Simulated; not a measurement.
System: rutile FeF2. Method: BLYP (PAW).

Numerical settings: plane-wave cutoff 520 eV, 12×12×16 k mesh (along the axes of the cell as run), Fermi–Dirac smearing 0.05 eV, spin-polarised with parallel moments, scalar-relativistic PAW data made under PBE.

The cell is scaled about its equilibrium volume:

Shape and atoms are relaxed at each volume.

```
V (Å³/atom)  P (GPa)  direct gap at Γ (eV)  smallest gap on the k mesh (eV)  c (Å)
-----------  -------  --------------------  -------------------------------  -----
12.422          4.06                 0.668                            0.209  3.364
12.681          1.92                 0.666                            0.205  3.377
12.940          0.00                 0.665                            0.204  3.391
13.199         -1.72                 0.665                            0.208  3.407
13.458         -3.25                 0.667                            0.214  3.424
```

The fundamental gap (0.20 eV at the equilibrium volume, on the SCF mesh) lies elsewhere than Γ–Γ.

Measured, for comparison: band gap 3.4 eV (temperature not stated, not corrected to a static lattice; as tabulated in Kim et al. (2020), doi:10.1038/s41597-020-00723-8).

Note: the magnetic order was assumed, not searched for or taken from measurement; the relaxation could not lower the start's symmetry, so the cell can be a saddle point above a distorted one; the volume lies 6 % above that of the published cell; without U or exact exchange, gaps and moments of open d shells tend to come out too small; the bulk modulus comes from volumes at which shape and atoms were relaxed.
